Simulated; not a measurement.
```yaml
crystal:
  lattice:
    - [3.15398, 0.00000, 0.00000]
    - [-1.57699, 2.73143, 0.00000]
    - [0.00000, 0.00000, 31.67000]
  atoms:
    - { symbol: S, position: [0.66667, 0.33333, 0.28733] }
    - { symbol: Mo, position: [0.33333, 0.66667, 0.33671] }
    - { symbol: S, position: [0.66667, 0.33333, 0.38741] }
    - { symbol: Sc, position: [0.66667, 0.33333, 0.46959] }
    - { symbol: Sc, position: [0.00000, 0.00000, 0.55088] }
    - { symbol: Sc, position: [0.66667, 0.33333, 0.63350] }
    - { symbol: Sc, position: [0.00000, 0.00000, 0.71506] }
```

Methods: PBE+D3(BJ) (plane waves to 420 eV, PAW); PBE (plane waves to 420 eV, PAW); r2SCAN (plane waves to 500 eV, PAW). Geometries and values that name no level are of the first. Spin–orbit coupling is left out; the runs are not spin-polarised. Its k-point mesh 15×15×1, Fermi–Dirac width 0.05 eV. A dipole correction is on.

**Question.** Name the layers and their stacking, and give its binding and band alignment.

**Answer.** Sc-slab (1×1) on MoS2 (1×1), started at parallel, shifted by (1/3,2/3) (MoS2 trigonal-prismatic (1H); facing Sc atop S, held by symmetry; layers strained to one cell); the local minimum reached from a spacing of 2.9 Å, and another start can end elsewhere.
The step of the vacuum level across the stack (top less bottom) is -0.93 eV. The in-plane strain of Sc-slab against the same thin slab relaxed alone is -2.6 %. The interaction energy of the frozen layers is -113.4 meV/Å². The interaction energy without the D3 term at this geometry comes out as -65.1 meV/Å². The interaction energy at r2SCAN, without a dispersion term, at this geometry is -76.8 meV/Å², the spacing and interaction energy when relaxed at plain PBE comes out as 2.7 Å and -66.6 meV/Å² and the work functions of the lower and upper faces is 4.66 and 3.73 eV. The estimate of the barrier from a rigid shift of the sheet's edges is withheld, since binding this strong or this close can mix the sheet's bands with the metal's, the work function of the free Sc-slab face comes out as 3.71 eV and the electron barrier by the Schottky–Mott rule, from the layers frozen as in the stack is -0.36 eV.
